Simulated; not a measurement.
N on the O site + O vacancy in monoclinic HfO2 (the name describes the start): one set of geometries, relaxed with PBE, evaluated (PAW, plane waves to 420 eV, 500 eV under r2SCAN) with PBE, r2SCAN.

Details: 96-site cell; 2×2×2 shifted k-points; start: the O(1) site; O(2) 2.55 Å away; charged states image-corrected; no spin–orbit coupling; finite-size errors of tenths of an eV; relaxed from one start, so a lower configuration may exist; flagged in the runs: a host whose relaxation on this sampling wasn't shown to rest, a strain field that reaches the edge of the cell.

| quantity | PBE | r2SCAN |
|---|---|---|
| host gap (eV) | 4.04 | 4.54 |
| ε(+1/0) above the VBM (eV) | 2.67 | 2.98 |
| neutral formation energy against N2 molecule in a box, O2 molecule in a box (eV) | 9.60 | 10.20 |
| largest moment on one atom at charge 0 (μB) | 0.04 | 0.05 |

PBE narrows the gap by 0.50 eV against r2SCAN, the highest level run, and puts the level shown 0.31 eV lower above the valence-band maximum (from the rounded values).

The program is a quantum-chemistry and plane-wave code.
